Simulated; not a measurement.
zinc blende GaP, (111) cell, strained to GaAs (held in plane at the lattice of GaAs): strain +4.36 and +4.36 % in plane, -1.65 % along the normal after relaxing.

```
CELL_PARAMETERS angstrom
      4.06308     0.00000     0.00000
     -2.03154     3.51873     0.00000
      0.00000     0.00000     9.37977
ATOMIC_POSITIONS crystal
  Ga 0.00000 0.00000 0.99772
  P  0.00000 0.00000 0.25228
  Ga 0.33333 0.66667 0.33105
  P  0.33333 0.66667 0.58562
  Ga 0.66667 0.33333 0.66438
  P  0.66667 0.33333 0.91895
```

Methods: PBE (plane waves to 420 eV, PAW); r2SCAN (plane waves to 500 eV, PAW); PBE with spin-orbit coupling (plane waves to 420 eV, PAW); HSE06 (plane waves to 420 eV, PAW); HSE06 with spin-orbit coupling (plane waves to 420 eV, PAW). Geometries and values that name no level are of the first. Values not marked SOC have no spin–orbit coupling; PBE gaps are too small against experiment. Its k-point mesh 9×9×4, Fermi–Dirac width 0.01 eV. HSE06 ran on meshes of its own (6×6×2); its edges and gaps are taken over the mesh and over extra points off it, mostly where PBE has its edges.

All levels ran on one geometry.

```tsv
level	mesh	gap (eV)	valence edge over the mean potential (eV)	conduction edge (eV)
PBE	9×9×4	0.69	2.95	3.64
r2SCAN	9×9×4	0.98	2.77	3.75
HSE06	6×6×2	[?]	[?]	[?]
PBE+SOC	9×9×4	0.69	2.95	3.64
HSE06+SOC	6×6×2	[?]	[?]	[?]
```

### Question
What belongs in the gaps?

### Answer

- HSE06, gap (eV): 1.42
- HSE06, valence edge over the mean potential (eV): 2.54
- HSE06, conduction edge (eV): 3.96
- HSE06+SOC, gap (eV): 1.41
- HSE06+SOC, valence edge over the mean potential (eV): 2.55
- HSE06+SOC, conduction edge (eV): 3.96
